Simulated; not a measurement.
## One system, several functionals: LiH (rock salt), {100} plane, cut in the gap of 2.00 Å between HLi and HLi layers, slip along <100>

Plane waves (420 eV; r2SCAN 500 eV), PAW. Every level runs on PBE's geometry and lattice, references too; where a level's own lattice differs, its energies carry a bias. One fault in a tilted cell, atoms relaxed along the normal alone, with the height of the stack held, which raises the peaks: a crystal free to expand along the normal would slip at a lower energy. The relaxation kept the symmetry of its start, so a lower minimum of less symmetry isn't excluded. Γ-centred 9×9×2 mesh, Fermi-Dirac smearing of 0.05 eV. Spin-orbit coupling is left out.

```csv
level,"highest fault energy of the shifts 1/6, 1/3, 1/2 and 2/3 (J/m²)",pressure of the bulk reference at PBE's lattice (GPa),cost of a single point against PBEsol's (rough)
LDA,1.00,-2.7,1
PBEsol,1.11,-0.7,1
PBE,1.09,0.0,like PBEsol
r2SCAN,1.14,0.0,1
```
